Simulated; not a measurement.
## A computed series for InSe: pressure series

The parent structure is InSe in the beta-GaS type structure (space group P6_3/mmc, No. 194; a = 4.032 Å, c = 16.764 Å; layered, stacked along the Cartesian z axis).

Cell and atoms are relaxed at each pressure.

Computed with PBE-D3(BJ) (PAW; 420 eV plane waves; spin-orbit coupling left out).

Candidates:
(a) pressure −1 GPa
(b) pressure 60 GPa
(c) pressure 9 GPa
(d) pressure 30 GPa
(e) pressure 45 GPa

For the base:

```
Quantity   Value
---------  -----
c/a ratio  4.158
```

Question: Order them by c/a ratio, lowest first.

Answer: (c) pressure 9 GPa (4.156), (a) pressure −1 GPa (4.260), (d) pressure 30 GPa (4.453), (e) pressure 45 GPa (6.269), (b) pressure 60 GPa (6.308)

A case with no gap was solved on a k-mesh chosen for an insulator, which is coarse for it. From pressure 45 GPa on, the axis ratios lie over 15 % from the base's, so the cell there is far from its starting form. Load acts through the strain it causes; cell and atoms are relaxed under it. Whether these cells are dynamically stable was not tested. No other phases were tried under pressure. All final runs are without spin polarisation.
